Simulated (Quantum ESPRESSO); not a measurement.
A self-consistent single point of GeO2 (P3_221, 9 atoms in the cell) with Quantum ESPRESSO.

Computed with LDA (PZ), PSlibrary PAW (LDA) pseudopotentials (plane waves; Quantum ESPRESSO).

The change in words: lattice scaled by 0.97. Reference geometry:
```
CELL_PARAMETERS angstrom
      5.06140     0.00000     0.00000
     -2.53070     4.38331     0.00000
      0.00000     0.00000     5.76785
ATOMIC_POSITIONS crystal
  Ge 0.55154 0.55154 0.50000
  Ge 0.44846 0.00000 0.16667
  Ge 0.00000 0.44846 0.83333
  O  0.30593 0.39511 0.74468
  O  0.60489 0.91082 0.41135
  O  0.08918 0.69407 0.07801
  O  0.39511 0.30593 0.25532
  O  0.91082 0.60489 0.58865
  O  0.69407 0.08918 0.92199
```

Reference input (self-consistent single point, DFT, LDA (PZ), plane waves, PSlibrary PAW (LDA) pseudopotentials): ecutwfc = 55 Ry; ecutrho = 385 Ry; occupations = smearing; smearing = gauss; degauss = 0.000734986 Ry; potentials = {Ge: Ge.pz-n-kjpaw_psl.1.0.0.UPF, O: O.pz-n-kjpaw_psl.1.0.0.UPF}; K_POINTS = automatic 3 3 3 0 0 0; conv_thr = 1e-09 Ry; mixing_beta = 0.7. This run's input differs from it in these lines:

```diff
@@ -26,5 +26,5 @@
 CELL_PARAMETERS angstrom
-   5.0614048217     0.0000000000     0.0000000000
-  -2.5307024109     4.3833051544     0.0000000000
-   0.0000000000     0.0000000000     5.7678520000
+   4.9095628386     0.0000000000     0.0000000000
+  -2.4547814193     4.2518061397     0.0000000000
+   0.0000000000     0.0000000000     5.5948160000
 ATOMIC_POSITIONS crystal
```

Log, with long lists cut:

```
     Self-consistent Calculation

     iteration #  1     ecut=    55.00 Ry     beta= 0.70

     total energy              =    -717.46396047 Ry
     estimated scf accuracy    <       2.58052570 Ry

     iteration #  2     ecut=    55.00 Ry     beta= 0.70

     total energy              =    -718.49026853 Ry
     estimated scf accuracy    <       2.05815400 Ry

     iteration #  3     ecut=    55.00 Ry     beta= 0.70

     total energy              =    -718.65718864 Ry
     estimated scf accuracy    <       0.18486728 Ry

   [... 11 blocks of this kind left out ...]

     iteration # 15     ecut=    55.00 Ry     beta= 0.70

     total energy              =    -718.90574140 Ry
     estimated scf accuracy    <          7.2E-09 Ry

     iteration # 16     ecut=    55.00 Ry     beta= 0.70
     End of self-consistent calculation

     the Fermi energy is     4.6796 ev

!    total energy              =    -718.90574140 Ry
     estimated scf accuracy    <          2.7E-10 Ry
     smearing contrib. (-TS)   =      -0.00000000 Ry
     internal energy E=F+TS    =    -718.90574140 Ry

     convergence has been achieved in  16 iterations

     Forces acting on atoms (cartesian axes, Ry/au):

     atom    1 type  1   force =    -0.00337244   -0.00584124    0.00000000
     atom    2 type  1   force =     0.00674488    0.00000000    0.00000000
     atom    3 type  1   force =    -0.00337244    0.00584124    0.00000000
     atom    4 type  2   force =     0.03576424   -0.03664971    0.03538337
     atom    5 type  2   force =     0.01385746    0.04929759    0.03538337
   [... lines left out ...]

     Total force =     0.152912     Total SCF correction =     0.000025

          total   stress  (Ry/bohr**3)                   (kbar)     P=      169.20
   0.00112228   0.00000000  -0.00000000          165.09        0.00       -0.00
   0.00000000   0.00112228  -0.00000000            0.00      165.09       -0.00
  -0.00000000  -0.00000000   0.00120607           -0.00       -0.00      177.42

   JOB DONE.
```

The run converged in 16 iterations. Against the reference run the free energy rises by 56.8 meV/atom, the pressure goes from -1.20 to 16.92 GPa, the largest force goes from 0.223 to 1.600 eV/Å and the gap on the mesh goes from 2.988 to 3.804 eV.

The starting cell comes from a database of computed structures (which also holds hypothetical and non-ambient phases and stackings), without a prior relaxation at this level. Its lattice was rescaled by a random factor within 2.5 % of one. For this run, on top of that: lattice scaled by 0.97. Forces in this geometry exceed 1 eV/Å.
